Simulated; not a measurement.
A constructed model of the (100) surface of fcc Cu, a pseudomorphic layer of Ni in the host's stacking (bottom of the slab: a bare face, its two planes held)

All values below come from PBE (plane waves to 420 eV, PAW).

Model: 7-atom slab, 11.0 Å thick at the start, 15x15x1 mesh, Fermi-Dirac 0.1 eV, dipole correction, 2 atoms held, the rest relaxed; start symmetry kept, larger cells not searched; spin-polarised, started with a moment on Ni only; orders that need a larger cell were not tried, no spin-orbit, no U. It is one candidate, not shown to be the stable structure of the face.

```json
{
  "work_function_of_the_top_face": "4.90 eV",
  "magnetic_moment_of_the_cell": "0.50 μB",
  "cost": "about 10 core-minutes (a rough figure)"
}
```
